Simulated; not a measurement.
# One structure in several materials: (110) film, 6 layers, bare, biaxial strain +3.0 %

Calculation: PBE (plane waves to 420 eV, PAW).

Model cells with vacuum, each cut from its own PBE crystal and relaxed in the symmetry of the start; in-plane lattice held, smallest surface cell. Spin was allowed only where a name says so.

Scalar-relativistic, no spin-orbit coupling.

| material | gap (eV) |
|---|---|
| LiF (rock salt) | 6.21 |
| CaO (rock salt) | ? |
| PbS (rock salt) | 1.14 |
| NaF (rock salt) | 4.80 |
| LiH (rock salt) | 3.13 |
| PbSe (rock salt) | 0.95 |
| LiCl (rock salt) | ? |
| KCl (rock salt) | 4.28 |
| KBr (rock salt) | 3.76 |

Question: What belongs in the gaps?

Answer: 
- CaO (rock salt), gap (eV): 2.29
- LiCl (rock salt), gap (eV): 5.26
